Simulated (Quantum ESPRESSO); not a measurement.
## Input and output of a self-consistent single point for TiNiAs (Pnma, 12 atoms in the cell) (Quantum ESPRESSO)

Level of theory: PBEsol, PSlibrary PAW (PBE) pseudopotentials (plane waves; Quantum ESPRESSO).

Input:

```fortran
&control
  calculation = 'scf'
  prefix = 'TiNiAs'
  outdir = './tmp/'
  pseudo_dir = './'
  tprnfor = .true.
  tstress = .true.
/
&system
  ibrav = 0
  nat = 12
  ntyp = 3
  ecutwfc = 60
  ecutrho = 660
  occupations = 'smearing'
  smearing = 'cold'
  degauss = 0.0036749
  input_dft = 'pbesol'
/
&electrons
  conv_thr = 1.0d-10
  mixing_beta = 0.5
/
ATOMIC_SPECIES
Ti    47.8670  Ti.pbe-spn-kjpaw_psl.1.0.0.UPF
Ni    58.6934  Ni.pbe-n-kjpaw_psl.1.0.0.UPF
As    74.9216  As.pbe-n-kjpaw_psl.1.0.0.UPF
ATOMIC_POSITIONS angstrom
Ti    0.1646131760    0.9376300000    2.2896311270
Ti    6.0896868240    2.8128900000    4.8453988730
Ti    2.9625368240    2.8128900000    5.8571461270
Ti    3.2917631760    0.9376300000    1.2778838730
Ni    0.9151291760    0.9376300000    6.6929435412
Ni    5.3391708240    2.8128900000    0.4420864588
Ni    2.2120208240    2.8128900000    3.1254285412
Ni    4.0422791760    0.9376300000    4.0096014588
As    1.6549503230    0.9376300000    4.4374892079
As    4.5993496770    2.8128900000    2.6975407921
As    1.4721996770    2.8128900000    0.8699742079
As    4.7821003230    0.9376300000    6.2650557921
K_POINTS automatic
4 7 3  1 1 1
CELL_PARAMETERS angstrom
   6.2543000000     0.0000000000     0.0000000000
   0.0000000000     3.7505200000     0.0000000000
   0.0000000000     0.0000000000     7.1350300000
```

Log, with long lists cut:

```
     file Ti.pbe-spn-kjpaw_psl.1.0.0.UPF: wavefunction(s)  3S 3P 3D renormalized
     file Ni.pbe-n-kjpaw_psl.1.0.0.UPF: wavefunction(s)  4S 3D renormalized

     Message from routine setup:
     using ibrav=0 with symmetry is DISCOURAGED, use correct ibrav instead
     G-vector sticks info
     --------------------
     sticks:   dense  smooth     PW     G-vecs:    dense   smooth      PW
     Sum        4393    1593    465               323383    70987   10867

     bravais-lattice index     =            0
     lattice parameter (alat)  =      11.8189  a.u.
     unit-cell volume          =    1129.4385 (a.u.)^3
     number of atoms/cell      =           12
     number of atomic types    =            3
     number of electrons       =       108.00
     number of Kohn-Sham states=           65
     kinetic-energy cutoff     =      60.0000  Ry
     charge density cutoff     =     660.0000  Ry
     scf convergence threshold =      1.0E-10
     mixing beta               =       0.5000
     number of iterations used =            8  plain     mixing
     Exchange-correlation= PBESOL
                           (   1   4  10   8   0   0   0)

     crystal axes: (cart. coord. in units of alat)
               a(1) = (   1.000000   0.000000   0.000000 )
               a(2) = (   0.000000   0.599671   0.000000 )
               a(3) = (   0.000000   0.000000   1.140820 )

     reciprocal axes: (cart. coord. in units 2 pi/alat)
               b(1) = (  1.000000  0.000000  0.000000 )
               b(2) = (  0.000000  1.667582  0.000000 )
               b(3) = (  0.000000  0.000000  0.876563 )

     ./Ti.pbe-spn-kjpaw_psl.1.0.0.UPF
     Pseudo is Projector augmented-wave + core cor, Zval = 12.0
     Shape of augmentation charge: PSQ
     Using radial grid of 1177 points,  6 beta functions with:
     Q(r) pseudized with 0 coefficients

     ./Ni.pbe-n-kjpaw_psl.1.0.0.UPF
   [... lines left out ...]
         5        Ni     tau(   5) = (   0.1463200   0.1499177   1.0701347  )
         6        Ni     tau(   6) = (   0.8536800   0.4497530   0.0706852  )
         7        Ni     tau(   7) = (   0.3536800   0.4497530   0.4997248  )
         8        Ni     tau(   8) = (   0.6463200   0.1499177   0.6410952  )
         9        As     tau(   9) = (   0.2646100   0.1499177   0.7095101  )
        10        As     tau(  10) = (   0.7353900   0.4497530   0.4313098  )
        11        As     tau(  11) = (   0.2353900   0.4497530   0.1391002  )
        12        As     tau(  12) = (   0.7646100   0.1499177   1.0017197  )

     number of k points=    16  Marzari-Vanderbilt smearing, width (Ry)=  0.0037
                       cart. coord. in units 2pi/alat
        k(    1) = (   0.1250000   0.1191130   0.1460938), wk =   0.1904762
        k(    2) = (   0.1250000   0.1191130  -0.4382813), wk =   0.0952381
        k(    3) = (   0.1250000   0.3573390   0.1460938), wk =   0.1904762
   [... 13 lines left out ...]

     Dense  grid:   323383 G-vectors     FFT dimensions: ( 100,  60, 120)

     Smooth grid:    70987 G-vectors     FFT dimensions: (  60,  36,  72)

     Initial potential from superposition of free atoms

     starting charge     107.9923, renormalised to     108.0000
     Self-consistent Calculation

     iteration #  1     ecut=    60.00 Ry     beta= 0.50
     Davidson diagonalization with overlap
     ethr =  1.00E-02,  avg # of iterations =  2.0

     total energy              =   -2150.06498856 Ry
     estimated scf accuracy    <       2.84001843 Ry

     iteration #  2     ecut=    60.00 Ry     beta= 0.50
     Davidson diagonalization with overlap
     ethr =  2.63E-03,  avg # of iterations = 10.0

     total energy              =   -2141.29744497 Ry
     estimated scf accuracy    <     232.29386377 Ry

     iteration #  3     ecut=    60.00 Ry     beta= 0.50
     Davidson diagonalization with overlap
     ethr =  2.63E-03,  avg # of iterations =  6.1

     total energy              =   -2151.89496898 Ry
     estimated scf accuracy    <       0.58866284 Ry

   [... 11 blocks of this kind left out ...]

     iteration # 15     ecut=    60.00 Ry     beta= 0.50
     Davidson diagonalization with overlap
     ethr =  1.60E-12,  avg # of iterations =  7.1

     total energy              =   -2151.84845422 Ry
     estimated scf accuracy    <          7.6E-10 Ry

     iteration # 16     ecut=    60.00 Ry     beta= 0.50
     Davidson diagonalization with overlap
     ethr =  7.01E-13,  avg # of iterations =  2.4
     End of self-consistent calculation

          k = 0.1250 0.1191 0.1461 (  8858 PWs)   bands (ev):

   -43.2294 -43.2219 -43.2144 -43.2071 -19.6663 -19.6647 -19.6569 -19.6530
   -19.6353 -19.6187 -19.6131 -19.6066 -19.5592 -19.5557 -19.5314 -19.5136
     0.1807   1.2901   1.6787   1.8071   6.8590   7.2766   7.5960   8.4639
     8.7488   9.2455   9.2825   9.4708   9.5196   9.7098  10.0090  10.0666
    10.7000  10.9299  11.0603  11.1217  11.2280  11.3072  11.4646  11.5576
    11.7066  11.8012  11.8112  12.0085  12.0297  12.0454  12.1706  12.4628
    12.6846  12.9660  12.9793  13.1173  13.6247  13.8070  14.0511  14.2727
    14.2948  14.5105  14.6581  14.7882  14.9492  15.1115  15.3424  15.4093
    15.6138

          k = 0.1250 0.1191-0.4383 (  8870 PWs)   bands (ev):

   -43.2265 -43.2265 -43.2099 -43.2099 -19.6623 -19.6623 -19.6588 -19.6588
   -19.6242 -19.6242 -19.6119 -19.6119 -19.5584 -19.5584 -19.5216 -19.5216
     0.6269   0.6269   1.8111   1.8111   7.3106   7.3106   8.1611   8.1611
     8.5672   8.5672   9.3501   9.3501   9.6461   9.6461  10.0347  10.0347
    10.9243  10.9243  11.0218  11.0218  11.3735  11.3735  11.4942  11.4942
    11.7211  11.7211  11.8351  11.8351  11.9532  11.9532  12.3074  12.3074
    12.7315  12.7315  13.0735  13.0735  13.6041  13.6041  14.1225  14.1225
    14.5709  14.5709  14.7883  14.7883  14.9054  14.9054  15.5353  15.5354
    15.9633

   [... 14 blocks of this kind left out ...]

     the Fermi energy is    13.8439 ev

!    total energy              =   -2151.84845422 Ry
     estimated scf accuracy    <          1.3E-11 Ry
     smearing contrib. (-TS)   =      -0.00022327 Ry
     internal energy E=F+TS    =   -2151.84823095 Ry

     The total energy is F=E-TS. E is the sum of the following terms:
     one-electron contribution =    -219.02047203 Ry
     hartree contribution      =     203.94878181 Ry
     xc contribution           =    -285.28870962 Ry
     ewald contribution        =    -653.31343690 Ry
     one-center paw contrib.   =   -1198.17439420 Ry

     convergence has been achieved in  16 iterations

     Forces acting on atoms (cartesian axes, Ry/au):

     atom    1 type  1   force =    -0.00040461    0.00000000    0.00002461
     atom    2 type  1   force =     0.00040461    0.00000000   -0.00002461
     atom    3 type  1   force =     0.00040461   -0.00000000    0.00002461
     atom    4 type  1   force =    -0.00040461   -0.00000000   -0.00002461
     atom    5 type  2   force =    -0.00036437    0.00000000   -0.00179489
     atom    6 type  2   force =     0.00036437   -0.00000000    0.00179489
     atom    7 type  2   force =     0.00036437   -0.00000000   -0.00179489
     atom    8 type  2   force =    -0.00036437    0.00000000    0.00179489
     atom    9 type  3   force =     0.00191802   -0.00000000    0.00015118
     atom   10 type  3   force =    -0.00191802    0.00000000   -0.00015118
     atom   11 type  3   force =    -0.00191802    0.00000000    0.00015118
     atom   12 type  3   force =     0.00191802    0.00000000   -0.00015118

     Total force =     0.005374     Total SCF correction =     0.000007

          total   stress  (Ry/bohr**3)                   (kbar)     P=      -61.33
  -0.00043058   0.00000000   0.00000000          -63.34        0.00        0.00
   0.00000000  -0.00043383   0.00000000            0.00      -63.82        0.00
   0.00000000   0.00000000  -0.00038639            0.00        0.00      -56.84

   JOB DONE.
```

The run converged in 16 iterations.

The starting cell comes from a database of computed structures (which also holds hypothetical and non-ambient phases and stackings), without a prior relaxation at this level. Spin polarisation is off, so a magnetic state, if there is one, cannot be reached. With a pressure of about -6 GPa the cell is away from its equilibrium volume at this level.

Cost on one core of a shared machine: roughly 10 min.
